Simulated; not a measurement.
Response to strain in ScCuO2

Start from ScCuO₂ (space group P6_3/mmc, No. 194; a = 3.203 Å, c = 11.284 Å). Axes: x lies along a and z along c of the hexagonal cell.

Strains are applied to the cell and any free atomic positions relax; under biaxial strain the out-of-plane vector relaxes too.

Calculations: unnamed code, PBEsol, PAW, cutoff 420 eV, no spin-orbit coupling.

```json
[
 {"case": "base", "shortest interatomic distance": "1.811 Å", "out-of-plane strain": "–", "band gap": "2.33 eV"},
 {"case": "biaxial strain −3.00 %, plane normal [001], relaxed out of plane", "shortest interatomic distance": "1.816 Å", "out-of-plane strain": "+1.68 %", "band gap": "2.20 eV"},
 {"case": "biaxial strain −2.25 %, plane normal [001], relaxed out of plane", "shortest interatomic distance": "1.815 Å", "out-of-plane strain": "+1.26 %", "band gap": "2.24 eV"},
 {"case": "biaxial strain −1.50 %, plane normal [001], relaxed out of plane", "shortest interatomic distance": "1.814 Å", "out-of-plane strain": "+0.84 %", "band gap": "2.27 eV"},
 {"case": "biaxial strain −0.75 %, plane normal [001], relaxed out of plane", "shortest interatomic distance": "1.813 Å", "out-of-plane strain": "+0.42 %", "band gap": "2.30 eV"}
]
```

Stability against distortions was not tested. No Hubbard U is applied. All final runs are without spin polarisation.
